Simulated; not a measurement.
**CaF2: carrier doping**

Consider CaF2 (space group Pmc2_1, No. 26; a cell from a computed database, its experimental status unchecked).

```
CaF2
1.0
    3.46959     0.00000     0.00000
    0.00000     4.10549     0.00000
    0.00000     0.00000     5.87573
Ca F
2 4
Direct
  0.00000   0.14409   0.70213
  0.00000   0.85591   0.20213
  0.50000   0.08849   0.97952
  0.50000   0.91151   0.47952
  0.00000   0.63247   0.85135
  0.00000   0.36753   0.35135
```

Carriers are added at fixed cell with a uniform background; the Fermi–Dirac width is that of 300 K.

The values are results of plane-wave PAW DFT at the PBEsol level (unnamed code 420 eV), scalar-relativistic without spin-orbit coupling, earlier PAW set, not measurements.

Notes on the quantities. Fermi level from band edge: Fermi level relative to the doped band's edge (positive inside the band; to 0.05 eV).

```csv
variant,Fermi level from band edge,gap between the host's bands,largest internal atomic displacement
undoped,–,6.32 eV,–
electrons 2.0×10^21 cm⁻³,+0.60 eV,6.24 eV,0.016 Å
electrons 3.0×10^21 cm⁻³,+0.75 eV,6.22 eV,0.022 Å
electrons 5.0×10^21 cm⁻³,+0.95 eV,6.18 eV,0.036 Å
electrons 7.0×10^21 cm⁻³,+1.20 eV,6.15 eV,0.047 Å
holes 2.0×10^21 cm⁻³,+0.10 eV,6.50 eV,0.014 Å
holes 3.0×10^21 cm⁻³,+0.15 eV,6.60 eV,0.020 Å
holes 5.0×10^21 cm⁻³,+0.20 eV,6.78 eV,0.031 Å
holes 7.0×10^21 cm⁻³,+0.20 eV,6.97 eV,0.043 Å
```

Carriers are added with a uniform compensating background; total energy and stress of such cells depend on the potential's zero and are not compared; many-body gap narrowing is missing at this level. All runs are non-spin-polarised: magnetism was not tried, though holes in the narrow F 2p bands may spin-polarise or self-trap, which would change the hole rows. Stability against distortions was not tested.
